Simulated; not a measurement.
The reference is ZnInGaO₄ (space group R3m, No. 160; a = 3.315 Å, c = 25.754 Å (hexagonal axes)), an ordered model with Ga and Zn in separate layers; in the real crystal they are mixed on the same sites.

Method: DFT with PBEsol, PAW potentials and a 420 eV plane-wave cutoff, no SOC, earlier PAW set.

Base values:

Electron mass: 0.18 mₑ along c, 0.19 mₑ across (at Γ)
Band gap: 1.17 eV

One thing is altered: cell and atoms relaxed at a pressure of 2.1 GPa.

Q: How does this affect the electron mass?

A: The electron mass changes from 0.18 mₑ along c, 0.19 mₑ across (at Γ) to 0.19 mₑ along c, 0.20 mₑ across (at Γ).

Q: What happens to the band gap?

A: The band gap grows by 0.05 eV (1.17 eV → 1.22 eV).

Load acts through the strain it causes; cell and atoms are relaxed under it. Masses are band curvatures over ±0.01 Å⁻¹ around the edge. No phonon test of stability was made.
